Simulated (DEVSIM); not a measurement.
Structure: Au/Ta2O5/SiO2/n-Si capacitor, at 300 K.

```
layer (left to right)  material  thickness (nm)  Nd (cm⁻³)
---------------------  --------  --------------  ---------
1                         Ta2O5            22.0          -
2                          SiO2            1.40          -
3                            Si            1500     1.5e17
```

Metal gate on the left, work function 5.1 eV. Fixed charge at the semiconductor interface -2.1e11 cm⁻² (in units of +e); no interface traps.

This is a model device: material constants are rounded textbook-type values typed into the input, and sizes, dopings and lifetimes were drawn at random. Values at 300 K; Nc and Nv go as T^1.5, mobilities as T to minus their exponent, the gap by Varshni's rule with the affinity fixed.

```
parameter         Ta2O5  SiO2        Si
----------------  -----  ----  --------
gap (eV)            4.4     9     1.124
affinity (eV)       3.3   0.9      4.05
permittivity         24   3.9      11.7
Nc (cm⁻³)             -     -   2.86e19
Nv (cm⁻³)             -     -    3.1e19
Varshni α (eV/K)      -     -  0.000473
Varshni β (K)         -     -       636
```

Model (solved in DEVSIM): 1D Poisson equation in equilibrium, Boltzmann statistics, complete ionisation; no quantum confinement or tunnelling. Metal contacts follow the ideal Schottky-Mott rule: no Fermi-level pinning, no interface dipoles.

The temperature was swept, all else fixed.

| temperature (K) | threshold voltage (band bending 2φF) (V) | minimum of the low-frequency capacitance (μF/cm²) | flat-band voltage (V) |
|---|---|---|---|
| 250 | -0.24 | 0.107 | 0.99 |
| 300 | -0.18 | 0.114 | 0.96 |
| 350 | [?] | [?] | 0.93 |
| 400 | -0.07 | 0.127 | 0.90 |
| 450 | -0.01 | 0.139 | 0.87 |
| 500 | 0.06 | 0.150 | 0.84 |

Q: Some entries are withheld; supply them.

A: 
- 350, threshold voltage (band bending 2φF) (V): -0.13
- 350, minimum of the low-frequency capacitance (μF/cm²): 0.119
